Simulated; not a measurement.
Smallest direct gap on the k points sampled of fluorite ZrO₂ (high-temperature phase) at several levels of theory

No measured value is used here.

```
level (code)           value (eV)  cell (Å³/atom)
---------------------  ----------  --------------
LDA+SOC             3.66           10.99
r²SCAN-D4           4.31           10.92
r²SCANh             5.18           10.91
Hartree–Fock       13.94           10.99
```

At these levels the smallest gap is indirect and lower: LDA+SOC 3.25, r²SCAN-D4 3.90, r²SCANh 4.79, Hartree–Fock 13.89 eV. Computed values are for a static lattice. Spin–orbit coupling is included only where a level's name says +SOC; with heavier elements it mostly lowers gaps and can invert bands.  LDA+SOC, r²SCAN-D4, r²SCANh, Hartree–Fock: symmetry holds this phase in the static calculation, where it need not be a minimum. LDA+SOC and Hartree–Fock values are at a cell published in a first-principles study; r²SCAN-D4 at the level's own relaxed cell; r²SCANh at the level's own relaxed cell. Cutoffs and k meshes differ between the levels. The program's density-functional and Hartree–Fock values are scalar-relativistic unless marked +SOC, with PAW data made under PBE.

The program is a quantum-chemistry and plane-wave code.
